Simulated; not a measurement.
**GaP: alloy series**

Take GaP in the zinc blende structure (space group F-43m, No. 216; a = 5.4385 Å) as the base.

The other end (x = 1) is GeP in the zinc blende structure (space group F-43m, No. 216; a model cell, its experimental status unchecked): 22.01 Å³/atom, gap zero; this end may not be an ambient phase.

Ge replaces a fraction x of Ga; each row is one arrangement (x, atoms in the cell, starting space group or random), fully relaxed.

Level of theory: PBEsol/PAW, no spin-orbit coupling.

Notes on the quantities. mixing energy: to 0.01 eV only: unlike meshes or grids; against an end that may be hypothetical.

```json
[
 {"case": "base", "shortest interatomic distance": "2.355 Å", "mixing energy": "–"},
 {"case": "x(Ge) = 0.25, 8 atoms, Amm2", "shortest interatomic distance": "2.341 Å", "mixing energy": "+0.01 eV/atom"},
 {"case": "x(Ge) = 0.25, 8 atoms, I-42m", "shortest interatomic distance": "2.349 Å", "mixing energy": "+0.03 eV/atom"},
 {"case": "x(Ge) = 0.333, 6 atoms, I-4m2", "shortest interatomic distance": "2.347 Å", "mixing energy": "+0.01 eV/atom"},
 {"case": "x(Ge) = 0.333, 6 atoms, Imm2", "shortest interatomic distance": "2.350 Å", "mixing energy": "0.00 eV/atom"}
]
```

These are small ordered cells, not random alloys; other orderings at the same x differ. Whether these cells are dynamically stable was not tested. The final runs are not spin-polarised. An odd electron count without spin: Ga3GeP4, GeP and Ga2GeP3. Under x(Ge) = 0.333, 6 atoms, Imm2 the cell changed shape so far that it is another structure.
